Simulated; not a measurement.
Start of a relaxation of cubic perovskite BaZrO3, (001) cell, strained to SrZrO3 (untilted and non-polar, as the cell's symmetry holds it, where a distortion can lie lower; held in plane at the lattice of SrZrO3):

```xyz
5
Lattice="4.1721 0.0000 0.0000 0.0000 4.1721 0.0000 0.0000 0.0000 4.3081" Properties=species:S:1:pos:R:3 pbc="T T T"
Ba     0.0000     0.0000     0.0000
O      2.0860     2.0860     0.0000
Zr     2.0860     2.0860     2.1541
O      2.0860     0.0000     2.1541
O      0.0000     2.0860     2.1541
```

These are PBE (plane waves to 420 eV, PAW) values and carry that method's errors. Spin–orbit coupling is left out. Its k-point mesh 8×8×7, Fermi–Dirac width 0.01 eV.

Held fixed: cell quantities a, b, angles; free forces relaxed under 0.01 eV/Å.

### Question
What does it relax into, and how much energy is released?

### Answer
The energy falls by 0.008 eV, and the end has space group P4/mmm, which the start had and the run cannot lower.

```xyz
5
Lattice="4.1721 0.0000 0.0000 0.0000 4.1721 0.0000 0.0000 0.0000 4.2586" Properties=species:S:1:pos:R:3 pbc="T T T"
Ba     0.0000     0.0000     0.0000
O      2.0860     2.0860     0.0000
Zr     2.0860     2.0860     2.1293
O      2.0860     0.0000     2.1293
O      0.0000     2.0860     2.1293
```
